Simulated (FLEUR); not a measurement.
Input and output of a self-consistent single point for WSi₂ (I4mm, 3 atoms in the cell) (FLEUR).

Method: FLEUR with PBE, all-electron FLAPW (FLEUR), scalar-relativistic valence.

```
CELL_PARAMETERS angstrom
     -1.60018     1.60018     3.90326
      1.60018    -1.60018     3.90326
      1.60018     1.60018    -3.90326
ATOMIC_POSITIONS crystal
  Si 0.67141 0.67141 0.00000
  Si 0.33500 0.33500 0.00000
  W  0.00000 0.00000 0.00000
```

Reference input (self-consistent single point, DFT, PBE, all-electron FLAPW (FLEUR), scalar-relativistic valence): Kmax = 4.5 1/bohr; GmaxXC = 18 1/bohr; xcFunctional = pbe; jspins = 1; l_soc = F; mode = hist; fermiSmearingEnergy = 0.00367493 Htr; mesh (inpgen div1-3) = 7 7 7; inpgen gamma flag = false; Gmax = 18 1/bohr; numbands = 0; maxIterBroyd = 40. This run's input differs from it in these lines:

```diff
@@ -35,3 +35,3 @@
    <cell>
-      <bzIntegration valenceElectrons="22.0" mode="hist" fermiSmearingEnergy="0.00367493">
+      <bzIntegration valenceElectrons="22.0" mode="hist" fermiSmearingEnergy="0.00073499">
          <kPointListSelection listName="default-1"/>
```

Log, with long lists cut:

```
 Iteration:     1   Distance:      10.49673834 me/bohr^3
 Iteration:     2   Distance:       9.72649272 me/bohr^3
 Iteration:     3   Distance:       4.82591176 me/bohr^3
 Iteration:     4   Distance:       1.26768725 me/bohr^3
 Iteration:     5   Distance:       1.17227744 me/bohr^3
   [... 9 lines left out ...]
 Iteration:    15   Distance:       0.00003589 me/bohr^3
 Iteration:    16   Distance:       0.00001035 me/bohr^3
 Iteration:    17   Distance:       0.00001083 me/bohr^3
 Iteration:    18   Distance:       0.00000090 me/bohr^3
 Reset of history
 Run finished successfully
 Stop message:
   Structural relaxation: new displacements generated

[file out, last iteration]
             iter=     19
[...]
          total density-effective poten   -2.8993545044E+04
          total charge density-energy d   -3.6736315933E+02
 Updated energy parameters for spin:           1
[...]
 fermi energy and band-weighting factors:
    0.820046    0.821340

[...]
FERMIE:
          first approx. to ef    (T=0)  :   0.537041 htr   (energy of the highest occ. eigenvalue)
          number of occ. states  (T=0)  :        439
          first approx. to seigv (T=0)  :  -4.656720 htr
          sum of weights of occ. states :  11.002915
          sum of semicore charge        :   0.000000 e
FERHIS:  Fermi-Energy by histogram:
          bandgap                     :   0.000241 htr
   [... lines left out ...]
          charge neutrality (T=0)     :   0.005831    (zero if the highest occ. eigenvalue is "entirely" occupied)
     EF_NEWTON:  Adjust Fermi-Energy by Newton-Method.
 Direct bandgap for spin            1 :    2.6596455280877618E-002  Htr
 ---->    free energy=                    -16746.2523203136 htr
   [... lines left out ...]
 TOTAL FORCE FOR ATOM TYPE=  1  X=  0.000   Y=  0.000   Z= -4.847
                       FX_TOT= 0.000000 FY_TOT= 0.000000 FZ_TOT=-0.012137
 TOTAL FORCE FOR ATOM TYPE=  2  X=  0.000   Y=  0.000   Z=  4.942
                       FX_TOT= 0.000000 FY_TOT= 0.000000 FZ_TOT= 0.004397
 TOTAL FORCE FOR ATOM TYPE=  3  X=  0.000   Y=  0.000   Z=  0.000
                       FX_TOT= 0.000000 FY_TOT= 0.000000 FZ_TOT= 0.007707
```

The run converged in 18 iterations. FLEUR gives forces in its relaxation mode, with a further iteration, so its stop message speaks of a relaxation. Against the reference run the free energy goes up by 1.9 meV/atom and the largest force goes from 0.601 to 0.624 eV/Å. Both runs use the same 7 × 7 × 7 mesh. A narrower smearing needs a denser mesh in a metal, so part of these changes may come from the mesh.

The starting cell has typed, rounded lattice constants, without a prior relaxation at this level. Its lattice was rescaled by up to half a per cent. One atom was moved a little off its site on purpose. Spin-orbit coupling is off. Spin polarisation is off. Values depend on the basis (sphere radii, cutoffs, local orbitals), which need not be converged. The log's line on a gap gives a spacing of levels on this mesh, which the program prints for metals too.

Cost on one core of a shared machine: roughly 90 s.
